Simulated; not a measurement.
Symmetric slabs, relaxed from ideal cuts in 1x1 cells, of crystals: surface energy (J/m²) by functional, in the program (plane waves, PAW). All structures are PBE's; the other columns are single points with references at the same level. No spin-orbit coupling, Hubbard U or dispersion. The rows are a random draw from the class, without slabs that broke up. One face can appear with two different cuts, as Ge (10-11) does.

| system | PBE (J/m²) | r2SCAN (J/m²) |
|---|---|---|
| hexagonal (lonsdaleite) Ge (10-11), ideal cut with outer spacing 1.43 Å | 0.96 | 1.19 |
| hexagonal (lonsdaleite) Ge (0001), ideal cut with outer spacing 0.84 Å | 1.07 | 1.27 |
| hexagonal (lonsdaleite) Si (11-20), ideal cut with outer spacing 1.93 Å | 1.39 | 1.52 |
| hexagonal (lonsdaleite) Ge (10-12), ideal cut with outer spacing 1.01 Å | 1.09 | ? |
| hexagonal (lonsdaleite) Si (10-10), ideal cut with outer spacing 1.11 Å | 1.22 | 1.34 |
| hexagonal (lonsdaleite) Ge (11-20), ideal cut with outer spacing 2.03 Å | 1.02 | 1.19 |
| hexagonal (lonsdaleite) Ge (10-11), ideal cut with outer spacing 0.52 Å | 1.05 | 1.29 |
| hexagonal (lonsdaleite) Ge (10-10), ideal cut with outer spacing 1.17 Å | 0.90 | 1.03 |

Task: Fit a straight line y = a·x + b by least squares to the 7 complete rows (x: PBE (J/m²); y: r2SCAN (J/m²)).

Result: the means are x̄ = 1.0871 and ȳ = 1.2614; Σ(x − x̄)² = 0.16674 and Σ(x − x̄)(y − ȳ) = 0.14473, so a = 0.868 and b = ȳ − a·x̄ = 0.318. The largest residual is 0.069.

Task: What does the line predict for the withheld row, hexagonal (lonsdaleite) Ge (10-12), ideal cut with outer spacing 1.01 Å, and what did the calculation give?

Result: the line gives 1.26; the calculation gave 1.35, a miss of 0.09, larger than any residual of the fitted rows.

The program is a first-principles code.
